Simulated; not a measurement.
Subject: the formation energy of V_Cu in Cu (fcc, Fm-3m). Reaction: 31 Cu (fcc) → cell A.

Cell A: a supercell of 32 sites of Cu (fcc, Fm-3m) with one empty Cu site amid 12 Cu; spin state with PBE: run without spin, k-point mesh 5×5×5.
```xyz
31
Lattice="7.2579 0.0000 0.0000 0.0000 7.2579 0.0000 0.0000 0.0000 7.2579" Properties=species:S:1:pos:R:3 pbc="T T T"
Cu     0.0000     1.7947     1.7947
Cu     1.7947     0.0000     1.7947
Cu     1.7947     1.7947     0.0000
Cu     0.0000     0.0000     3.6290
Cu     0.0000     1.7947     5.4632
Cu     1.7947     0.0000     5.4632
Cu     1.8088     1.8088     3.6290
Cu     0.0000     3.6290     0.0000
Cu     0.0000     5.4632     1.7947
Cu     1.8088     3.6290     1.8088
Cu     1.7947     5.4632     0.0000
Cu     0.0000     3.6290     3.6290
Cu     0.0000     5.4632     5.4632
Cu     1.8088     3.6290     5.4492
Cu     1.8088     5.4492     3.6290
Cu     3.6290     0.0000     0.0000
Cu     3.6290     1.8088     1.8088
Cu     5.4632     0.0000     1.7947
Cu     5.4632     1.7947     0.0000
Cu     3.6290     0.0000     3.6290
Cu     3.6290     1.8088     5.4492
Cu     5.4632     0.0000     5.4632
Cu     5.4492     1.8088     3.6290
Cu     3.6290     3.6290     0.0000
Cu     3.6290     5.4492     1.8088
Cu     5.4492     3.6290     1.8088
Cu     5.4632     5.4632     0.0000
Cu     3.6290     3.6290     3.6290
Cu     3.6290     5.4492     5.4492
Cu     5.4492     3.6290     5.4492
Cu     5.4492     5.4492     3.6290
```

Reference: Cu (fcc, Fm-3m), 32 atoms in the cell, the relaxed perfect crystal repeated, atoms not moved again; spin state with PBE: run without spin, k-point mesh 5×5×5 on the run's own vectors.

Computed with an electronic-structure code (plane waves, PAW), its PAW set soft_1, cutoff 420 eV, 500 eV for r2SCAN. The structures are at rest with PBE, within the held lattices; other levels are single points on them. Neutral cells; Fermi-Dirac smearing of at most 0.10 eV in the solids, energies taken to zero width. The lattices are those relaxed with PBE, so at other levels the solids can be strained, which adds to the spread. Larger cells are relaxed from a start prepared with the learned potential CHGNet, on a coarser mesh till forces fall under 0.03 eV/Å, which some starts already meet. A dispersion term (D3(BJ), or D4 for r2SCAN) was computed beside these levels and is taken off wherever the name lacks it. No zero-point or thermal terms. No structure search was made; lower ones may exist. Values are for these cell sizes. Mesh and cell size may move defect energies by 0.1 eV or more. Cell A has symmetry Pm-3m within 0.02 Å and got no random move, so less symmetric positions, which may lie lower, weren't tried.

Task: Predict the value from PBE.

Result: 1.12 eV, for 31 Cu (fcc) → cell A.

Task: List the value at the remaining levels and say how far they part.

Result: 
| Functional | value (eV) | less PBE |
|---|---|---|
| PBE+D3(BJ) | 1.70 | 0.58 |
| r2SCAN+D4 | 1.51 | 0.39 |

The levels shown span 0.58 eV, from PBE (1.12) to PBE+D3(BJ) (1.70).

The program is an electronic-structure code.
